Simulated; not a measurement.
Input and output of a zone-centre phonon calculation for AgPd (P-6m2, 2 atoms in the cell).

Method: LDA (PW92), default PAW files made with PBE (plane waves).

```yaml
crystal:
  lattice:
    - [2.82815, 0.00000, 0.00000]
    - [-1.41407, 2.44925, 0.00000]
    - [0.00000, 0.00000, 4.70238]
  atoms:
    - { symbol: Ag, position: [0.00000, 0.00000, 0.50000] }
    - { symbol: Pd, position: [0.66667, 0.33333, 0.00000] }
```

Reference input (self-consistent single point, DFT, LDA (PW92), plane waves, default PAW files made with PBE): basis.ecutwfc = 420 eV; kpoints.mp_grid.grid = 13 13 7; hamiltonian.xc = lda; hamiltonian.pseudopotentials = {kind: paw} (the program's default PAW files); scf.occupations.method = fermi_dirac; scf.occupations.width = 0.1 eV. This run's input differs from it in these lines:

Input:
```diff
@@ -10,3 +10,3 @@
 basis:
-  ecutwfc: 420.0 eV
+  ecutwfc: 505.0 eV
 kpoints:
@@ -18,6 +18,4 @@
   occupations: { method: fermi_dirac, width: 0.1 eV }
-output:
-  forces: true
-  eigenvalues: true
-  stress: true
+phonons:
+  method: dfpt
```

Output, abridged:

```
SCF iter   1: F=—  HF=-14302.757519 eV  |F-HF|=—  |Δ(HF+E_count)|=         —  Δρ=1.62e-2  dr2=8.68e-2  ethr=1.77e-3  ⟨swp⟩=5.1  Hψ=17811  notcnv=0
all-band conjugate gradients solve this SCF's bands
preconditioner: auto → Kerker (q_TF=auto, 2.787 Å⁻¹)
SCF iter   2: F=—  HF=-14302.743181 eV  |F-HF|=—  |Δ(HF+E_count)|=   1.43e-2  Δρ=6.44e-3  dr2=1.65e-2  ethr=2.35e-4  ⟨swp⟩=1.2  Hψ=6109  notcnv=0
   [... lines left out ...]
SCF iter   7: F=—  HF=-14302.739777 eV  |F-HF|=—  |Δ(HF+E_count)|=   1.35e-5  Δρ=8.13e-6  dr2=1.52e-8  ethr=1.65e-9  ⟨swp⟩=1.4  Hψ=5112  notcnv=0
SCF iter   8: F=—  HF=-14302.739777 eV  |F-HF|=—  |Δ(HF+E_count)|=  8.69e-10  Δρ=1.89e-6  dr2=1.10e-9  ethr=4.11e-11  ⟨swp⟩=1.7  Hψ=7046  notcnv=0
SCF iter   9: F=—  HF=-14302.739777 eV  |F-HF|=—  |Δ(HF+E_count)|=  1.16e-10  Δρ=4.43e-7  dr2=5.47e-11  ethr=2.98e-12  ⟨swp⟩=2.3  Hψ=6664  notcnv=0
SCF iter  10: F=-14302.739777 eV  HF=-14302.739777 eV  |F-HF|=0.00e0  |Δ(HF+E_count)|=  5.46e-12  Δρ=9.07e-8  dr2=2.14e-12  ethr=1.00e-12  ⟨swp⟩=5.3  Hψ=18423  notcnv=0
SCF 1 converged in 10 iterations: F = -14302.739777 eV  dr2 = 2.14e-12
DFPT response loops at Γ: preconditioner auto → Kerker (q_TF=auto, 2.787 Å⁻¹) (partly filled bands, converged f_vac=0.000) …
Free energy (F): -14302.739777 eV
Internal energy: -14302.702301 eV  (E = F + TS)
E sigma→0 (E₀):  -14302.721039 eV
Entropy (-TS):   -0.037476 eV (-18.738 meV/atom)
Fermi energy:    17.234760 eV
--- Phonons (Γ-DFPT): 4 representative perturbations + reference, on 196 of 1183 k-points (Σ response iterations 12) ---
  k mesh reduced under 4 symmetry operations, with k and −k counted as one. Each operation leaves every solved displacement unchanged or reverses it
  ASR residual: 5.896e-4 → 0.000e0 eV/Å²; symmetrization residual: 8.806e-6 eV/Å²
  ASR residual per site (eV/Å²): 3.44e-4 5.90e-4
  Γ frequencies (cm⁻¹): 0.00 0.00 0.00 68.24 68.24 170.66
  non-analytic LO–TO correction: not included (Born effective charges unavailable; polar crystals: no LO–TO splitting at Γ)
```

The run converged in 10 iterations. 

Summary of the result:
```
Property                                                                 Value
--------------------------------------------------------  --------------------
Free energy E − TS (on the zero of these files)                 -14302.7398 eV
Fermi level (on the code's own zero)                                  17.23 eV
Zone-centre frequencies (cm⁻¹; negative means imaginary)  0, 0, 0, 68, 68, 171
```

The starting cell comes from a database of computed structures (which also holds hypothetical and non-ambient phases and stackings), without a prior relaxation at this level. Its lattice was rescaled by up to half a per cent. Spin polarisation is off.

Cost on one core of a shared machine: roughly 80 s.
